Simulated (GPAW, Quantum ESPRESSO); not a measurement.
A Quantum ESPRESSO input for a self-consistent single point of Ga₂Pt (P1, 3 atoms in the cell) (DFT, LDA (PZ), plane waves, GBRV 1.5 ultrasoft (LDA) pseudopotentials):

```fortran
&CONTROL
    calculation = 'scf',
    outdir = './tmp',
    pseudo_dir = './',
    tprnfor = .true.,
    tstress = .true.,
/
&SYSTEM
    ibrav = 0,
    nat = 3,
    ntyp = 2,
    ecutwfc = 50,
    ecutrho = 400,
    occupations = 'smearing',
    smearing = 'fd',
    degauss = 0.0073499,
/
&ELECTRONS
    conv_thr = 1e-10,
/
ATOMIC_SPECIES
Ga    69.7230  ga_lda_v1.4.uspp.F.UPF
Pt   195.0840  pt_lda_v1.4.uspp.F.UPF
CELL_PARAMETERS {angstrom}
   0.0000000000     2.9085620000     2.9085620000
   2.9085620000     0.0000000000     2.9085620000
   2.9085620000     2.9085620000     0.0000000000
ATOMIC_POSITIONS {crystal}
Ga    0.7494380000    0.7512030000    0.7428350000
Ga    0.2230900000    0.2675670000    0.2542830000
Pt    0.0274720000   -0.0187710000    0.0028820000
K_POINTS {automatic}
6 6 6  0 0 0
```

### Question
Give the GPAW input for the same structure, mesh, smearing and functional.

### Answer
This is the input that was run; spellings and numerical settings could be chosen otherwise.

```python
from ase import Atoms
from ase.units import GPa
from gpaw import GPAW

atoms = Atoms(['Ga', 'Ga', 'Pt'],
              cell=[[0.000000, 2.908562, 2.908562],
                    [2.908562, 0.000000, 2.908562],
                    [2.908562, 2.908562, 0.000000]],
              scaled_positions=[[0.749438, 0.751203, 0.742835],
                                [0.223090, 0.267567, 0.254283],
                                [0.027472, -0.018771, 0.002882]],
              pbc=True)

calc = GPAW(mode={'name': 'pw', 'ecut': 600},
            xc='LDA',
            kpts={'size': (6, 6, 6), 'gamma': True},
            occupations={'name': 'fermi-dirac', 'width': 0.1},
            nbands=-9,
            convergence={'forces': 0.001},
            symmetry={'symmorphic': False, 'tolerance': 0.0005},
            maxiter=120)

atoms.calc = calc

energy = atoms.get_potential_energy()
print('Energy (eV):', round(energy, 6))
forces = atoms.get_forces()
print('Forces (eV/Ang):')
print(forces.round(5))
stress = atoms.get_stress()
print('Stress (GPa, Voigt):', (stress / GPa).round(4))
```

Basis, cutoffs, solver keys and any potentials are the target program's own. This input uses DFT LDA (Perdew-Wang 92), plane waves, GPAW PAW datasets LDA (gpaw-data 1.0.1). LDA parametrisations can differ slightly between programs.

The starting cell comes from a database of computed structures (which also holds hypothetical and non-ambient phases and stackings), without a prior relaxation at this level. Its atoms were displaced at random from the sites of space group no. 225. For this run, on top of that: lattice scaled by 0.98.
